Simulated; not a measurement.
# PBE against r2SCAN: TiC, strain tensor (xx, yy, zz, yz, xz, xy) = (−0.65, −1.70, +1.31, −1.73, +0.68, +0.34) %

The reference is TiC in the rock salt structure (space group Fm-3m, No. 225; a = 4.3330 Å; relaxed with 0.1 eV smearing). Axes: x, y, z lie along the cube axes.

(Cell as relaxed with PBE.)

Levels (PAW): PBE (420 eV, scalar-relativistic without spin-orbit coupling); r2SCAN (500 eV, no spin-orbit coupling).

Each level relaxes its own structure.

```tsv
base	PBE	r2SCAN
volume per atom	10.17 Å³	10.13 Å³
lattice parameter a	4.333 Å	4.328 Å
band gap	zero	zero
```

The change: strain tensor (xx, yy, zz, yz, xz, xy) = (−0.65, −1.70, +1.31, −1.73, +0.68, +0.34) %; the atoms relax in the strained cell.

```tsv
quantity	PBE	r2SCAN
energy relative to the base (free energy F)	+14 meV/atom	(withheld)
shortest interatomic distance	2.130 Å	(withheld)
pressure (mean of the normal stresses, compression positive)	3.2 GPa	(withheld)
```

Problem. What does r2SCAN give?

Solution. 
- energy relative to the base (free energy F), r2SCAN: +15 meV/atom
- shortest interatomic distance, r2SCAN: 2.127 Å
- pressure (mean of the normal stresses, compression positive), r2SCAN: 3.3 GPa

PBE's energy relative to the base lies 1.0 meV/atom below r2SCAN's; PBE's shortest interatomic distance lies 0.003 Å above r2SCAN's (0.1 %). Neither level is exact; r2SCAN is the comparison here, not a measurement.

Stability against distortions was not tested. All final runs are without spin polarisation.
